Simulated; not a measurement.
fcc Rh (0 0 1) on tetragonal PbTiO3 (0 0 1) (film strained to the substrate, started from cuts of the bulks and a machine-learned relaxation; slabs Pb3Ti3O9 and Rh12, which can lie off the formulas)

A periodic stack without vacuum, fcc Rh (0 0 1) on tetragonal PbTiO3 (0 0 1) (film strained to the substrate, started from cuts of the bulks and a machine-learned relaxation; slabs Pb3Ti3O9 and Rh12, which can lie off the formulas): substrate slab Pb3Ti3O9, film Rh12, surface cells [[0, 1], [-1, 0]] and [[0, -1], [2, 1]], film strained by +0.2 and +0.2 %, outermost planes O/Pb and Rh/Rh as cut, which need not be the usual terminations and can put a slab off its formula.

The start was prepared with a machine-learned potential, and the result is one local minimum, with the in-plane cell held and forces under 0.04 eV/Å; the film can end far from its bulk form.

Computed with PBE (plane waves to 420 eV, PAW). Spin–orbit coupling is left out; the runs are not spin-polarised. Its k-point mesh 8×8×1, Fermi–Dirac width 0.05 eV.

interface area: 14.7 Å²
period: 27.34 Å
heights between the nearest atoms of the two slabs at the two interfaces: 2.21 and 1.96 Å
Pb–Rh contacts across the interfaces within 1.22 times the sum of covalent radii: 4, mean 2.93 Å
O–Rh contacts across the interfaces within 1.22 times the sum of covalent radii: 1, mean 1.96 Å

```xyz
27
Lattice="3.8389 -0.0002 0.0186 -0.0001 3.8385 0.0622 1.7336 1.4081 27.3721" Properties=species:S:1:pos:R:3 pbc="T T T"
Pb     3.9461     3.9374     4.8151
Ti     2.0399     2.0548     2.6702
O      2.0538     2.0876     0.9361
O      2.0328     3.9620     3.2709
O      3.9532     2.0418     3.2491
Pb     3.9179     3.8530     9.6856
Ti     2.0090     1.9683     7.5390
O      2.0172     1.9966     5.8144
O      2.0063     3.8780     8.1343
O      3.9257     1.9584     8.1125
Pb     3.9030     3.7710    14.6508
Ti     1.9892     1.8891    12.4083
O      1.9970     1.9169    10.6836
O      1.9858     3.7991    13.0230
O      3.9056     1.8801    13.0012
Rh     3.8923     3.7016    18.7197
Rh     1.9731     1.7829    18.6737
Rh     1.9806     3.7321    16.8533
Rh     3.9015     1.8129    16.8315
Rh     3.8741     3.6390    22.5597
Rh     1.9540     1.7192    22.5181
Rh     1.9645     3.6704    20.6201
Rh     3.8832     1.7515    20.5983
Rh     3.8534     3.5753    26.3521
Rh     1.9343     1.6573    26.2373
Rh     1.9416     3.6060    24.4609
Rh     3.8627     1.6854    24.4390
```
